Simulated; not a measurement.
Consider a (110) superlattice of 7 layers of BAs and 7 of BeS (both in the zinc blende type), in-plane lattice that of BeS; the cell holds B7As7Be7S7. Offsets are the edge of BeS less that of BAs.

Methods: PBE (plane waves to 420 eV, PAW); HSE06 (plane waves to 420 eV, PAW). Geometries and values that name no level are of the first. No spin–orbit coupling; PBE gaps are too small against experiment. Its k-point mesh 7×5×1, Fermi–Dirac width 0.01 eV. HSE06 ran on meshes of its own (6×4×6); its edges and gaps are taken over the mesh and over extra points off it, mostly where PBE has its edges.

### Question
Predict its period, gap and band alignment.

### Answer
```
Property                                                                               Result
----------------------------------------------------------------------  ---------------------
period                                                                                23.95 Å
in-plane lattice vector                                                               3.448 Å
strain of bulk BAs held on this lattice, in plane and along the normal  +1.38 %, then -0.35 %
PBE gap of the superlattice over the mesh and listed points off it                    1.20 eV
valence offset, BeS less BAs (PBE)                                                   -2.28 eV
conduction offset, BeS less BAs (PBE)                                                -0.24 eV
alignment (PBE)                                                           type II (staggered)
valence offset, BeS less BAs (HSE06 edges on the PBE line-up)                        -2.55 eV
conduction offset, BeS less BAs (HSE06 edges on the PBE line-up)                     -0.19 eV
alignment (HSE06 edges on the PBE line-up)                                type II (staggered)
```
